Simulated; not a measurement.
## ZrO2 (Pnma, No. 62, 12 atoms in the cell; start mp-755089; a measured phase of this formula has another space group)

These are LDA (PAW) values and carry that method's errors.

Run with plane-wave cutoff 520 eV, 6×10×6 k mesh (along the axes of the cell as run), Fermi–Dirac smearing 0.01 eV, scalar-relativistic PAW data made under PBE.

Cell (relaxed at this level):

ZrO2 has the orthorhombic space group Pnma (No. 62), Pearson symbol oP12. Conventional cell: a = 7.5808 Å, b = 3.3987 Å, c = 5.3484 Å, α = 90.00°, β = 90.00°, γ = 90.00°. Zr on 4c is coordinated by 7 O at 2.048–2.215 Å. O1 on 4c is surrounded by 4 Zr at 2.131–2.215 Å. O2 on 4c is coordinated by 3 Zr at 2.048–2.098 Å (trigonal pyramidal). (Neighbours: up to the widest gap in distance over summed covalent radii, below 1.35, at either atom; cation-cation and far metal-metal contacts left out.)

```json
{
 "band_gap": "4.18 eV (on the SCF k mesh)",
 "direct gap at Γ": "4.43 eV"
}
```

Note: the relaxation could not lower the start's symmetry, so the cell can be a saddle point above a distorted one.

Spin–orbit coupling is not included.

The computed numbers hold no vibrational or temperature effects.

Cost on a shared machine: around 9 core-minutes (rough).

A start named mp-… is a Materials Project structure, which need not be a measured phase.
